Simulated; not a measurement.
For GaBi (model structure, started from the alpha GeTe type but relaxed to practically undistorted rocksalt, Fm-3m, No. 225), PBEsol (plane waves, PAW) gives:

* **volume per atom**: 25.52 Å³/atom
* **enthalpy of formation**: 0.099 eV/atom

Problem. What does PBE-D3(BJ) (plane waves, PAW) give for the same quantities?

Solution. 
- equilibrium volume per atom: 25.79 Å³/atom (rises by 1.1 %)
- formation enthalpy: 0.092 eV/atom (decreases by 0.007 eV/atom)

Changes are worked out from the printed values.

Unless a cell is named, each level is at its own relaxed cell (PBEsol 25.52, PBE-D3(BJ) 25.79 Å³/atom).

Levels without +SOC leave out spin–orbit coupling, which shifts energies and cells of such heavy elements.

The program's density-functional and Hartree–Fock values are scalar-relativistic unless marked +SOC, with PAW data made under PBE.

A model structure was made by putting elements into a prototype or built by hand; it is no filed structure, need not be a known phase, and can be a saddle point held by its symmetry.
